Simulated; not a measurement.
## ZrO2: point defects

Take an 18-atom supercell of ZrO$_{2}$ in the fluorite structure (space group Fm-3m, No. 225; a = 5.1159 Å) at its relaxed geometry as the base.

One neutral defect a cell, atoms relaxed at fixed cell.

Computed with PBE (PAW; 420 eV plane waves; no SOC), earlier PAW set.

```tsv
case	pressure	largest displacement of a host atom from its site in the perfect cell	gap of the supercell
perfect supercell	0.0 GPa	–	3.32 eV
Ca on a Zr site (arrangement A)	7.6 GPa	0.13 Å	zero
Al on a Zr site	4.4 GPa	0.80 Å	0.38 eV
Ca on a Zr site, symmetric start (arrangement B)	7.6 GPa	0.13 Å	zero
```

The magnetic state is the one reached from the starting moments; the real material's order can differ, and small cells can't hold many antiferromagnetic ones. The cell is small, so the values are those of an ordered compound at a high defect concentration; dilute-limit values will differ. The mesh was chosen for an insulator and is coarse for the gapless case. Defects with a symmetric start kept the site's symmetry and may sit on a saddle; the others started slightly shaken. Seeded moments were not kept for Ca on a Zr site and Al on a Zr site. This is not the structure that ZrO2 has at room temperature and ambient pressure.
